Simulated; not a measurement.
Worked sum: energy of one form of MgS over another

Consider the energy of one form of MgS over another. The value is E(A) − E(B), in meV per atom.

A: MgS (zinc blende, F-43m), 2 atoms in the cell. Conventional cell: a = b = c = 5.6982 Å, α = β = γ = 90.00°.

B: MgS (rock salt, Fm-3m), 2 atoms in the cell. Conventional cell: a = b = c = 5.230 Å, α = β = γ = 90.00°.

The program with PAW potentials; structures come from PBE relaxations, nuclei static, no net charge. The program runs with its default PAW set. Other levels take these structures. The lattices are those relaxed with PBE, so at other levels the solids can be strained. A dispersion term (D3(BJ), or D4 for r2SCAN) was computed beside these levels and is taken off wherever the name lacks it.

Total energies of the cells in eV, at zero smearing width. They compare only within one column; the weights balance every element.

```tsv
cell	atoms	weight	r2SCAN
A: MgS (zinc blende)	2	+1	-2835.51012
B: MgS (rock salt)	2	−1	-2835.57408
```

r2SCAN: (-2835.51012) − (-2835.57408) = 0.064 eV; dividing by 2 atoms gives 32 meV/atom.

What follows from the r2SCAN value: Against the thermal energy at 300 K, k_BT = 25.9 meV, the difference of 32.0 meV per atom is 1.2 k_BT. To turn the order at 1000 K, where k_BT = 86.2 meV, the higher one would need 0.37 k_B per atom more entropy.
